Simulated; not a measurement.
# A computed series for Cs2AgBiBr6: pressure series

The reference is Cs2AgBiBr6 (space group Fm-3m, No. 225).

```
CELL_PARAMETERS angstrom
      0.00000     5.67150     5.67150
      5.67150     0.00000     5.67150
      5.67150     5.67150     0.00000
ATOMIC_POSITIONS crystal
  Cs 0.25000 0.25000 0.25000
  Cs 0.75000 0.75000 0.75000
  Ag 0.50000 0.50000 0.50000
  Bi 0.00000 0.00000 0.00000
  Br 0.74811 0.25189 0.25189
  Br 0.25189 0.74811 0.74811
  Br 0.25189 0.74811 0.25189
  Br 0.74811 0.25189 0.74811
  Br 0.25189 0.25189 0.74811
  Br 0.74811 0.74811 0.25189
```

Cell and atoms are relaxed at each pressure.

All numbers come from plane-wave PAW DFT at the r2SCAN level (unnamed code 500 eV), spin-orbit coupling left out.

```json
[
 {"case": "base", "lattice parameter a": "1134.3 pm", "electron mass": "0.36 mₑ along k, 0.27 mₑ across (at L)", "band gap": "1.67 eV"},
 {"case": "pressure −2 GPa", "lattice parameter a": "1178.5 pm", "electron mass": "0.35 mₑ along k, 0.28 mₑ across (at L)", "band gap": "1.88 eV"},
 {"case": "pressure −1 GPa", "lattice parameter a": "1152.1 pm", "electron mass": "0.36 mₑ along k, 0.27 mₑ across (at L)", "band gap": "1.76 eV"},
 {"case": "pressure 1.8 GPa", "lattice parameter a": "1111.6 pm", "electron mass": "0.37 mₑ along k, 0.26 mₑ across (at L)", "band gap": "1.56 eV"},
 {"case": "pressure 4.2 GPa", "lattice parameter a": "1089.4 pm", "electron mass": "0.37 mₑ along k, 0.26 mₑ across (at L)", "band gap": "1.43 eV"},
 {"case": "pressure 9 GPa", "lattice parameter a": "1058.6 pm", "electron mass": "0.38 mₑ along k, 0.25 mₑ across (at L)", "band gap": "1.24 eV"},
 {"case": "pressure 18 GPa", "lattice parameter a": "1021.3 pm", "electron mass": "0.38 mₑ along k, 0.24 mₑ across (at L)", "band gap": "0.95 eV"},
 {"case": "pressure 30 GPa", "lattice parameter a": "[?]", "electron mass": "0.38 mₑ along k, 0.24 mₑ across (at L)", "band gap": "[?]"},
 {"case": "pressure 45 GPa", "lattice parameter a": "960.1 pm", "electron mass": "0.38 mₑ along k, 0.24 mₑ across (at L)", "band gap": "0.25 eV"},
 {"case": "pressure 60 GPa", "lattice parameter a": "938.6 pm", "electron mass": "–", "band gap": "zero"}
]
```

**Question.** What belongs in the blanks?

**Answer.** 
- pressure 30 GPa, lattice parameter a: 988.6 pm
- pressure 30 GPa, band gap: 0.62 eV

The mesh was chosen for an insulator and is coarse for the gapless case. Spin-orbit coupling, missing from the scalar runs, can matter with Bi. Load acts through the strain it causes; cell and atoms are relaxed under it. Effective masses come from finite differences of ±0.01 Å⁻¹. Along k means along the line from Γ to the band edge. Stability against distortions was not tested. Competing high-pressure phases were not computed. The final runs are not spin-polarised. The zero or small gap of Cs2AgBiBr6 under pressure 45 GPa and Cs2AgBiBr6 under pressure 60 GPa can change with the level of theory.
